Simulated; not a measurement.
Consider Te vacancy in BeTe (F-43m), charge state +2. Calculation: PBE, PAW (plane waves to 420 eV).

Settings: 64 host sites, the relaxed PBE lattice, the Γ point alone, smearing 0.01 eV, spin-restricted, no image-charge correction. Static, classical nuclei. Spin-orbit coupling is left out. The charge state is imposed; whether it is stable for some Fermi level was not computed. Forms of the defect that were not tried may lie lower.

Barriers: single points on a 2×2×2 k-point mesh shifted by half a step at the bands' geometries (they differ from the bands' own by up to 0.32 eV, and are uncertain by about as much).

The step: one Te atom jumps into the vacancy from a nearby Te site; the atom moves 4.05 Å along (0.00, -0.51, 0.51) of the unit cell; the moving atom starts with neighbours Be at 2.36, 2 Be at 2.45, Be at 2.48 Å and ends with Be at 2.36, 2 Be at 2.46, Be at 2.48 Å.

Task: Give the migration barrier of this step at the level PBE, PAW.

Result: 2.17 eV, the same both ways. At the saddle the moving atom has neighbours Be at 2.29, Be at 2.90, Be at 2.96 Å. The saddle point's order was not checked.
